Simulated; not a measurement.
Take W in the fcc (Cu type) structure (space group Fm-3m, No. 225; a = 3.9976 Å) as the base.

The other end (x = 1) is Pt in the fcc (Cu type) structure (space group Fm-3m, No. 225): 15.04 Å³/atom, gap zero.

Method: Kohn–Sham DFT with the PBEsol functional, run with PAW and 420 eV plane waves, without spin-orbit coupling.

Base values:

```
Item               Result
---------------  --------
Volume per atom  15.97 Å³
Band gap             zero
```

Now apply this change: a fraction x = 0.25 of the W sites is given to Pt, ordered in a cell of 4 atoms (starting symmetry P4/mmm) and fully relaxed.

Tabulated Pauling electronegativity and covalent radius: W 2.36, 1.62 Å; Pt 2.28, 1.36 Å.

Starting cell:

```
CELL_PARAMETERS angstrom
      0.00000    -1.98903    -1.98903
      0.00000    -1.98903     1.98903
     -7.95612     0.00000     0.00000
ATOMIC_POSITIONS crystal
  W  0.00000 0.00000 0.00000
  W  0.50000 0.50000 0.75000
  Pt 0.00000 0.00000 0.50000
  W  0.50000 0.50000 0.25000
```

Problem. Predict the new mixing energy, volume per atom and band gap.

Solution. The mixing energy, relative to fcc W and fcc Pt, amounts to -0.32 eV/atom (to 0.01 eV only: unlike meshes or grids); the volume per atom decreases by 0.43 Å³, from 15.97 Å³ to 15.54 Å³; the band gap stays zero.

Each cell is one ordered arrangement of few atoms, which overstates ordering effects compared with a random alloy. No phonon test of stability was made. All final runs are without spin polarisation. W is bcc at room temperature and ambient pressure; its fcc form is unstable and is held here by symmetry. The mixed cell is free to distort and leaves the fcc shape, with a shrinking from 2.81 to 2.69 Å and c growing from 7.96 to 8.58 Å. The mixing energy therefore includes relief of the unstable fcc lattice, and against bcc W it would be less favourable.
